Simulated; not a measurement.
A periodic model of amorphous Ga36O53:

```xyz
89
Lattice="10.2705 -0.0391 -0.0367 -0.0391 10.5237 0.0683 -0.0367 0.0683 10.4273" Properties=species:S:1:pos:R:3 pbc="T T T"
Ga     2.4813    10.1035     8.6342
Ga    10.1115     7.6261     9.8248
Ga     8.0009     8.0856     4.1611
Ga     6.0024     0.1915     3.6328
Ga     2.8217     7.3565     6.5123
Ga     8.2443     5.4038     5.5170
Ga     8.2887     0.5512     0.4523
Ga     9.0780     3.7299     0.3540
Ga     7.1663     8.2056     0.6565
Ga     5.1028     6.2755     4.6463
Ga     1.7756     6.5263     1.9971
Ga     8.1186     2.2814     7.9356
Ga     1.1950     3.2993     2.5686
Ga     1.0929     2.6746     9.3416
Ga     4.7302    10.3522     0.6544
Ga     1.1171     8.7535     4.1349
Ga     7.9348     0.2609     5.7796
Ga     4.4055     3.7837     3.3061
Ga     4.9865     2.0062     8.5345
Ga     9.8666     0.4255     3.1523
Ga     9.8400    10.3303     8.2063
Ga     3.0018     3.7843     6.7385
Ga     3.1819     0.8183     3.6600
Ga     9.3889     5.1574     8.0930
Ga     2.3056     5.6477     9.2417
Ga     0.2462     2.6689     5.5929
Ga     7.4973     7.9408     7.7455
Ga     5.9835     2.8164     0.6452
Ga     6.1757     3.3407     6.0462
Ga     4.7219     5.9633     1.0385
Ga     7.7815     2.9526     3.0924
Ga     4.5367     9.9519     6.5663
Ga     9.0350     6.1771     2.3338
Ga     4.8038     7.9082     8.9382
Ga     6.5755     4.8933     8.9059
Ga     0.8916     5.7534     5.0319
O      7.7212     7.5279     2.2877
O      3.6893     9.3696     9.9231
O     10.1603     2.3423     3.6186
O      8.2840     5.1928     9.7710
O      4.6536     1.6284    -0.0013
O      0.0729     6.8230     1.1665
O      2.9602     2.6105     2.9144
O      6.6647    10.0277     0.8033
O      9.3720     6.4264     4.1639
O      0.6460     3.2014     0.7213
O      4.8201     4.3367     5.0415
O      5.7842     9.0413     7.7307
O      6.7483     1.5623     6.6509
O      1.3554     5.0830     3.2141
O      3.3369     6.8834     8.3416
O      4.2619     7.6795     5.3867
O      3.9838     0.7260     7.7925
O      5.8562     2.8837     2.5450
O      8.7060     4.3911     2.1199
O      4.5342     0.0046     2.4411
O      2.1663     8.0558     2.8138
O      0.5385     6.1472     8.9514
O      6.1616     6.6119     8.3326
O      6.8332     9.4665     4.8252
O      5.4415     7.5320     0.3813
O      7.5206     3.8052     4.7234
O      9.5278     9.2671     4.1022
O      2.8199     9.2301     6.9768
O      6.9089     6.6482     4.8922
O      2.0516     2.5403     5.7894
O      2.3651     3.8656     8.6648
O      8.5750     0.7818     9.0694
O      2.4429     5.4495     6.1360
O     10.0268     4.4719     5.9707
O      4.7401     3.4937     7.4082
O      1.1767     7.5558     5.5484
O      1.2119     0.9830     8.6422
O      8.5743     9.4451     7.0401
O      4.5617     5.6393     2.8503
O      4.6037     0.5847     4.9292
O      5.5210     4.5789     0.0964
O      9.7393     0.0399     1.3834
O      8.2990     8.1550     9.6254
O      7.4837     4.2033     7.2505
O      6.6257     2.7819     9.1657
O      9.6607     3.3007     8.7160
O      8.6893     6.5668     7.0369
O      0.7065     9.0682     9.0198
O      9.4008     1.4207     6.4814
O      7.7464     1.1010     3.6961
O      2.8660     5.8489     0.6162
O      7.8813     2.3235     1.0225
O      1.5079     0.0861     3.8348
```

Method: PBE, scalar-relativistic without spin-orbit coupling (plane waves to 420 eV, PAW). The usual formal charges leave 2 electrons over, so the level spacing at the Fermi energy parts defect or band states and needn't be the band gap.

The cell was melted and quenched by ab initio molecular dynamics and then relaxed. The hot cell started wider than the set density and was brought back towards it in steps. It is a model cell: composition and starting density were chosen by hand, and all elements were melted together. No dispersion term was used. Its density started from a set value of 4.88 and ended at 4.95 g/cm³. The quench (nominally 230 K/ps over its main leg) was far faster than any real one, so the model tends to hold more defects than a real film. One small periodic cell is one sample of the glass; other quenches scatter about these values. Volume and shape were free in the relaxation.

Neighbours within Ga-Ga 2.68 Å, Ga-O 2.40 Å, O-O 1.58 Å count as bonded. Two cations that share two anions don't count as bonded, nor two that share one unless they lie closer than Ga-Ga 2.61 Å.

Problem. Give the coordination numbers, mean bond lengths and angles.

Solution. 
| Item | Result |
|---|---|
| Mean coordination of Ga by anions | 4.56 (19 with 4, 14 with 5, 3 with 6) |
| Mean coordination of O | 3.09 (4 with 2, 41 with 3, 7 with 4, 1 with 5) |
| Mean Ga-O bond | 1.948 Å (spread 0.100 Å, 164 counted) |
| Bond angle at Ga | mean 107.2°, spread 23.2° |
| Bond angle at O | mean 114.1°, spread 15.5° |

Problem. List the pairs of like atoms that count as bonded by the rules above.

Solution. There are none by these rules.
